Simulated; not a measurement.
Consider NaCl in the rock salt structure (space group Fm-3m, No. 225; a = 5.696 Å). Axes: x, y, z lie along the cube axes.

Level of theory: PBE (PAW, without spin-orbit coupling).

Strains are applied to the cell and any free atomic positions relax.

One change was made to it. Results:

| quantity | base | after |
|---|---|---|
| band gap | 5.00 eV | 5.05 eV |
| energy relative to the base (free energy F) | 0 meV/atom | +0.8 meV/atom |
| valence-band top at Γ (three highest levels, from the VBM) | 0.00, 0.00, 0.00 eV | 0.00, 0.00, -0.01 eV |

### Question
Name the change that was made.
A) uniaxial strain ε_zz = −3.00 %
B) uniaxial strain ε_zz = +1.00 %
C) uniaxial strain ε_zz = −2.50 %
D) uniaxial strain ε_zz = +1.50 %
E) uniaxial strain ε_zz = −1.50 %

### Answer
E, uniaxial strain ε_zz = −1.50 %. For comparison, the valence-band top at Γ in the other runs: uniaxial strain ε_zz = +1.50 % gives 0.00, -0.01, -0.01 eV; uniaxial strain ε_zz = +1.00 % gives 0.00, -0.01, -0.01 eV; uniaxial strain ε_zz = −2.50 % gives 0.00, 0.00, -0.02 eV; uniaxial strain ε_zz = −3.00 % gives 0.00, 0.00, -0.03 eV.

Whether these cells are dynamically stable was not tested.
